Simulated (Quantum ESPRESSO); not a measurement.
The steps of a band-structure calculation for Fe2O3 (R-3c, 10 atoms in the cell) with Quantum ESPRESSO.

Method of the run: PBE, PSlibrary PAW (PBE) pseudopotentials (plane waves; Quantum ESPRESSO 7.5).

Step 1 (scf):

```fortran
&CONTROL
    calculation = 'scf'
    prefix = 'fe2o3'
    outdir = './tmp/'
    pseudo_dir = './'
    tprnfor = .true.
    tstress = .true.
/
&SYSTEM
    ibrav = 5
    A = 5.54790241
    cosAB = 0.5638595375
    nat = 10
    ntyp = 2
    ecutwfc = 55
    ecutrho = 330
    occupations = 'smearing'
    smearing = 'cold'
    degauss = 0.0073499
    nspin = 2
    starting_magnetization(1) = 0.500
/
&ELECTRONS
    conv_thr = 1.0d-10
    mixing_beta = 0.4
/
ATOMIC_SPECIES
Fe    55.8450  Fe.pbe-n-kjpaw_psl.1.0.0.UPF
O     15.9990  O.pbe-n-kjpaw_psl.0.1.UPF
ATOMIC_POSITIONS {angstrom}
Fe    0.00000000    0.00000000   11.98177772
Fe    0.00000000    0.00000000    2.03494828
Fe    0.00000000    0.00000000    9.04331128
Fe    0.00000000    0.00000000    4.97341472
O     1.00832338    1.49577537    5.84030250
O    -1.00832338   -1.49577537    8.17642350
O    -1.79954116    0.12534598    5.84030250
O     1.79954116   -0.12534598    8.17642350
O     0.79121778   -1.62112135    5.84030250
O    -0.79121778    1.62112135    8.17642350
K_POINTS {automatic}
4 4 4  1 1 1
```

Step 2 (bands):

```fortran
&CONTROL
    calculation = 'bands'
    prefix = 'fe2o3'
    outdir = './tmp/'
    pseudo_dir = './'
    verbosity = 'high'
/
&SYSTEM
    ibrav = 5
    A = 5.54790241
    cosAB = 0.5638595375
    nat = 10
    ntyp = 2
    ecutwfc = 55
    ecutrho = 330
    occupations = 'smearing'
    smearing = 'cold'
    degauss = 0.0073499
    nbnd = 45
    nspin = 2
    starting_magnetization(1) = 0.500
/
&ELECTRONS
    conv_thr = 1.0d-10
    startingwfc = 'random'
    diago_thr_init = 1.0d-6
    diagonalization = 'cg'
/
ATOMIC_SPECIES
Fe    55.8450  Fe.pbe-n-kjpaw_psl.1.0.0.UPF
O     15.9990  O.pbe-n-kjpaw_psl.0.1.UPF
ATOMIC_POSITIONS {angstrom}
Fe    0.00000000    0.00000000   11.98177772
Fe    0.00000000    0.00000000    2.03494828
Fe    0.00000000    0.00000000    9.04331128
Fe    0.00000000    0.00000000    4.97341472
O     1.00832338    1.49577537    5.84030250
O    -1.00832338   -1.49577537    8.17642350
O    -1.79954116    0.12534598    5.84030250
O     1.79954116   -0.12534598    8.17642350
O     0.79121778   -1.62112135    5.84030250
O    -0.79121778    1.62112135    8.17642350
K_POINTS {crystal_b}
13
  0.00000000   0.00000000   0.00000000   7  ! G
  0.50000000   0.00000000   0.00000000   6  ! L
  0.50000000   0.23499342  -0.23499342   1  ! B1
  0.76500658   0.50000000   0.23499342   6  ! B
  0.50000000   0.50000000   0.50000000   7  ! Z
  0.00000000   0.00000000   0.00000000   9  ! G
  0.36749671   0.00000000  -0.36749671   1  ! X
  0.63250329   0.36749671   0.00000000   3  ! Q
  0.50000000   0.50000000   0.00000000   3  ! F
  0.63250329   0.63250329   0.23499342   6  ! P1
  0.50000000   0.50000000   0.50000000   1  ! Z
  0.50000000   0.00000000   0.00000000   5  ! L
  0.76500658   0.36749671   0.36749671   1  ! P
```

Step 3 (bands.x):

```fortran
&BANDS
    prefix = 'fe2o3'
    outdir = './tmp/'
    filband = 'bands.dat'
    lsym = .false.
/
```

Output of bands (abridged):

```
     file Fe.pbe-n-kjpaw_psl.1.0.0.UPF: wavefunction(s)  4S 4P 3D renormalized
     file O.pbe-n-kjpaw_psl.0.1.UPF: wavefunction(s)  2P renormalized

     Atomic positions and unit cell read from directory:
     ./tmp/fe2o3.save/
     G-vector sticks info
     --------------------
     sticks:   dense  smooth     PW     G-vecs:    dense   smooth      PW
     Sum        2389    1581    455                74271    40361    6113

   [... lines left out ...]
     unit-cell volume          =     733.1056 (a.u.)^3
     atomic species   magnetization
   [... lines left out ...]
     4.6713   4.7170   4.8435   4.9721   4.9847   5.0334   5.0636   5.1186
     5.7012   6.2327   6.2376   6.5106   6.7465   6.7741   7.2226   7.2421
     8.0209   8.0228   8.4658   8.4796  11.4084

   [... 54 blocks of this kind left out ...]

 ------ SPIN DOWN ----------

          k = 0.0000 0.0000 0.0000 (  5061 PWs)   bands (ev):

   -11.2873  -9.9825  -9.9128  -9.9128  -9.8845  -9.8845   1.3839   2.2813
     2.2949   2.2949   2.6156   2.6156   3.2084   3.6064   3.6064   3.8854
     3.8854   4.0369   4.4423   5.0163   5.0163   5.6556   5.6556   5.7800
     7.7942   7.7942   7.8608   8.0740   8.0740   8.0978   8.0978   8.2676
     8.7700   8.7700   8.8468   8.9297   9.3203   9.3204   9.4655   9.4655
    10.2711  10.2711  10.6822  10.6822  11.9499

          k = 0.0765-0.0442 0.0283 (  5071 PWs)   bands (ev):

   -11.2709  -9.9920  -9.9212  -9.9186  -9.8855  -9.8812   1.4024   2.1494
     2.2748   2.4317   2.6015   2.6229   3.2238   3.6120   3.6224   3.8003
     3.8917   4.1693   4.4315   5.0202   5.0206   5.5804   5.6436   5.7640
     7.7855   7.8135   7.8415   8.0627   8.0776   8.1057   8.1347   8.2727
     8.7321   8.7527   8.8506   8.9122   9.3152   9.3332   9.4809   9.5042
    10.2637  10.2663  10.6575  10.6587  12.0499

   [... 54 blocks of this kind left out ...]
```

Output of bands.x (abridged):

```
     Reading xml data from directory:

     ./tmp/fe2o3.save/
     file Fe.pbe-n-kjpaw_psl.1.0.0.UPF: wavefunction(s)  4S 4P 3D renormalized
     file O.pbe-n-kjpaw_psl.0.1.UPF: wavefunction(s)  2P renormalized

     G-vector sticks info
     --------------------
     sticks:   dense  smooth     PW     G-vecs:    dense   smooth      PW
     Sum        2389    1581    455                74271    40361    6113

     Reading collected, re-writing distributed wavefunctions
     high-symmetry point:  0.0000 0.0000 0.0000   x coordinate   0.0000
     high-symmetry point:  0.5354-0.3091 0.1979   x coordinate   0.6491
     high-symmetry point:  0.7870 0.1267 0.1979   x coordinate   1.1523
     high-symmetry point:  0.5675 0.0000 0.5937   x coordinate   1.1523
     high-symmetry point:  0.0000 0.0000 0.5937   x coordinate   1.7198
     high-symmetry point:  0.0000 0.0000 0.0000   x coordinate   2.3135
   [... 2 lines left out ...]
     high-symmetry point:  0.5354 0.3091 0.3958   x coordinate   3.7998
     high-symmetry point:  0.4256 0.2457 0.5937   x coordinate   4.0348
     high-symmetry point:  0.0000 0.0000 0.5937   x coordinate   4.5263
     high-symmetry point:  0.5354-0.3091 0.1979   x coordinate   4.5263
     high-symmetry point:  0.4256-0.2457 0.5937   x coordinate   4.9419

     Plottable bands (eV) written to file bands.dat.gnu
     Bands written to file bands.dat

   JOB DONE.
```

The starting cell comes from a database of computed structures (which also holds hypothetical and non-ambient phases and stackings), without a prior relaxation at this level. Its lattice was rescaled by a random factor within 2.5 % of one. All Fe atoms start with parallel moments, and the run ends ferromagnetic, with about 14 μB per cell, less than high-spin Fe(III) would give. Real Fe2O3 in this structure (hematite) is an antiferromagnetic insulator with high-spin Fe, so these are not the bands of its ground state. For those, the Fe atoms must be split into two species with opposite starting moments.
